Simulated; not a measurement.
Starting structure for a constructed model of the (100) surface of bcc Fe, ferromagnetic, a layer of Ru in place of the second plane (bottom of the slab: a bare face, its two planes held).

```xyz
6
Lattice="2.8307 0.0000 0.0000 0.0000 2.8307 0.0000 0.0000 0.0000 23.5000" Properties=species:S:1:pos:R:3 pbc="T T T"
Fe     1.4154     1.4154     8.1276
Fe     0.0000     0.0000     9.5430
Fe     1.4154     1.4154    10.9583
Fe     0.0000     0.0000    12.3737
Ru     1.4154     1.4154    13.8730
Fe     0.0000     0.0000    15.3724
```

Level of theory: PBE (plane waves to 420 eV, PAW).

Model: 6-atom slab, 7.2 Å thick at the start (thin: gaps and levels are the slab's own), 13x13x1 mesh, Fermi-Dirac 0.1 eV, dipole correction, 2 atoms held, the rest relaxed; held to the start's symmetry, so lower structures may exist; spin-polarised, no spin-orbit, no U. Held atoms (counted from 1): 1, 2.

### Question
Which atoms move most when this structure relaxes, how far, and what energy is gained?

### Answer
the energy falls by 0.059 eV. The run ends with a moment of 13.2 μB a cell. It is one candidate, not shown to be the stable structure of the face. Moves over a fifth of the largest (Å, atoms counted from 1):

```csv
atom,Δx,Δy,Δz
Fe6,0.00,0.00,0.20
Ru5,0.00,0.00,0.15
Fe3,0.00,0.00,0.05
Fe4,0.00,0.00,0.05
```

Path of the relaxation:

```csv
step,E − E_final (eV),largest force component (eV/Å)
1,0.059,0.690
2,0.007,0.218
3,0.000,0.046
4,0.000,0.020
```
